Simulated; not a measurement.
# The (110) surface of rock-salt LiF in its 1x1 cell (cut with top plane F + Li, bottom plane F + Li), outermost plane spacing 1.44 Å in the ideal cut

The numbers are results of PBE (plane waves to 420 eV, PAW), not measurements.

Set-up: 18 atoms, F9Li9, 11.5 Å thick at the start; mesh 9x6x1; 0.025 eV smearing; dipole correction on; all atoms relaxed; start symmetry kept, larger cells not searched; no spin, no spin-orbit, no U.

```
Item                                                                                                  Value
-------------------------------------------------------------------  --------------------------------------
surface energy (mean of both faces)                                                              0.74 J/m^2
surface energy before relaxation                                                                  0.86 J/m²
ionisation potential (bulk valence edge below the top vacuum level)                                 7.86 eV
electron affinity (the ionisation potential less the bulk band gap)                                -0.96 eV
energy released by relaxation                                                                       0.18 eV
cost                                                                 about 60 core-seconds (a rough figure)
```
